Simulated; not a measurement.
Functionals compared on the (332) surface of fcc La in its 1x1 cell, outermost plane spacing 0.56 Å in the ideal cut, in the program (plane waves, PAW). The structure was relaxed with PBE; the other rows are single points on it, each with its references at the same level. Cutoff 420 eV (500 eV for r2SCAN).

Slab: 19 atoms, 10.1 Å thick at the start (thin: gaps and levels are the slab's own); k 10x3x1, smearing 0.1 eV, dipole-corrected; all atoms relaxed; start symmetry kept, larger cells not searched; no spin, no spin-orbit, no U. These notes are the PBE run's.

| functional | surface energy (J/m²) | work function of the top face (eV) | rough cost of the single point |
|---|---|---|---|
| PBE | 0.75 | 3.05 | – |
| LDA | 0.90 | 3.26 | roughly 8 core-minutes |
| PBEsol | 0.86 | 3.11 | around 9 core-minutes (rough) |
| RPBE | [?] | [?] | roughly 8 core-minutes |
| r2SCAN | 0.78 | 3.07 | roughly 12 core-minutes |

Task: Fill in the missing entries.

Result: 
- RPBE, surface energy (J/m²): 0.66
- RPBE, work function of the top face (eV): 2.93

The program is a first-principles code.
